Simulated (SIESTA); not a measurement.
A self-consistent single point of the (100) slab of LiI (cut from a parent of space group no. 225; 8 atoms in the cell) with SIESTA.

Computed with GGA PBE, numerical atomic orbitals DZP, PseudoDojo PBE standard norm-conserving potentials (rewritten from UPF to PSML) (SIESTA 5.4.2).

```
LiI
1.0
    4.27807     0.00000     0.00000
   -4.27807     4.27807     0.00000
    0.00000     0.00000    23.07509
I Li
4 4
Cartesian
  0.00000   0.00000   6.99999
 -2.13903   2.13903  10.02500
  0.00000   0.00000  13.05010
 -2.13903   2.13903  16.07510
  0.00000   0.00000  10.02500
 -2.13903   2.13903   6.99999
  0.00000   0.00000  16.07510
 -2.13903   2.13903  13.05010
```

Reference input (self-consistent single point, DFT, GGA PBE, numerical atomic orbitals DZP, PseudoDojo PBE standard norm-conserving potentials (rewritten from UPF to PSML)): XC.functional = GGA; XC.authors = PBE; potentials = PseudoDojo PBE standard; PAO.BasisSize = DZP; PAO.EnergyShift = 0.01 Ry; MeshCutoff = 300 Ry; kgrid.MonkhorstPack = 7 7 1; OccupationFunction = FD; ElectronicTemperature = 50 meV; PAO.Polarization.NonPerturbative = true; MaxSCFIterations = 150; SCF.Mixer.Method = Broyden. This run's input differs from it in these lines:

```diff
@@ -33,3 +33,3 @@
 PAO.Polarization.NonPerturbative true
-MeshCutoff                   300 Ry
+MeshCutoff                   210 Ry
 %block kgrid.MonkhorstPack
```

Output (repeated stretches shortened):

```
        iscf     Eharris(eV)        E_KS(eV)     FreeEng(eV)     dDmax    Ef(eV) dHmax(eV)
   scf:    1    -2201.638372    -2196.538330    -2196.538330  0.670748 -3.026275  1.578600
   scf:    2    -2196.796645    -2196.687348    -2196.687348  0.024126 -2.969096  0.479831
   scf:    3    -2196.764362    -2196.729943    -2196.729943  0.017966 -2.974493  0.194762
   scf:    4    -2196.755808    -2196.745454    -2196.745454  0.017433 -3.019748  0.110815
   scf:    5    -2196.746430    -2196.746012    -2196.746012  0.003247 -3.045230  0.059875
   scf:    6    -2196.746169    -2196.746097    -2196.746097  0.005186 -3.066091  0.023905
   scf:    7    -2196.746119    -2196.746113    -2196.746113  0.000276 -3.068951  0.003543
   scf:    8    -2196.746114    -2196.746113    -2196.746113  0.000070 -3.069206  0.001344
   scf:    9    -2196.746114    -2196.746114    -2196.746114  0.000038 -3.069326  0.000965
SCF Convergence by DM+H criterion
max |DM_out - DM_in|         :     0.0000379131
max |H_out - H_in|      (eV) :     0.0009648519
SCF cycle converged after 9 iterations

Using DM_out to compute the final energy and forces

siesta: E_KS(eV) =            -2196.7461

siesta: E_KS - E_eggbox =     -2196.7461

siesta: Atomic forces (eV/Ang):
     1    0.000000   -0.000000   -0.120635
     2   -0.000000    0.000000   -0.014109
     3   -0.000000   -0.000000    0.014109
     4   -0.000000    0.000000    0.120635
     5   -0.000000    0.000000   -0.074638
     6   -0.000000    0.000000    0.243857
     7   -0.000000    0.000000   -0.243857
     8   -0.000000    0.000000    0.074638
   Tot   -0.000000    0.000000    0.000000
   Max    0.243857
   Res    0.081542    sqrt( Sum f_i^2 / 3N )
   Max    0.243857    constrained

   [... lines left out ...]
siesta: FreeEng =     -2196.746114
   [... lines left out ...]

siesta: Cell volume =        422.317058 Ang**3

siesta: Pressure (static):
siesta:                Solid            Molecule  Units
siesta:          -0.00003501         -0.00002771  Ry/Bohr**3
siesta:          -0.00321478         -0.00254405  eV/Ang**3
siesta:          -5.15064351         -4.07601727  kBar

siesta: Electric dipole (a.u.)  =    0.000000    0.000000    0.000000
siesta: Electric dipole (Debye) =    0.000000    0.000000    0.000000
```

The run converged in 9 iterations. Against the reference run the free energy goes down by 2.1 meV/atom, the largest force stays at 0.244 eV/Å and the gap on the mesh hardly changes (4.259 to 4.260 eV).

The starting cell has typed, rounded lattice constants, without a prior relaxation at this level. The slab is cut from that crystal, and its faces are unrelaxed. Its lattice was rescaled by up to half a per cent. Spin-orbit coupling is off. Spin polarisation is off, though cut faces can carry moments; a gap of a slab can lie between surface states. Values carry the incompleteness of an atom-centred basis.
